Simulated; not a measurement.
Given:

```
HgTe
1.0
    0.00000     3.32549     3.32549
    3.32549     0.00000     3.32549
    3.32549     3.32549     0.00000
Hg Te
1 1
Direct
  0.00000   0.00000   0.00000
  0.25000   0.25000   0.25000
```

Computed with PBE, rigid bands (plane waves, PAW, scalar-relativistic). Condition of this run: functional PBE, cell relaxed with it. How the cell was made: cell and atoms relaxed with PBE.

Is this a good metal at this level?

No. No gap is resolved, and few carriers conduct, as in a semimetal or a zero-gap semiconductor. N(E_F) = 0.0158 states/eV a cell at 300 K and the Drude plasma energy along the best axis is 0.22 eV, against 9 to 13 eV for Cu, Ag and Al at such levels.

Spin-orbit coupling is left out; it can open or close a small gap.
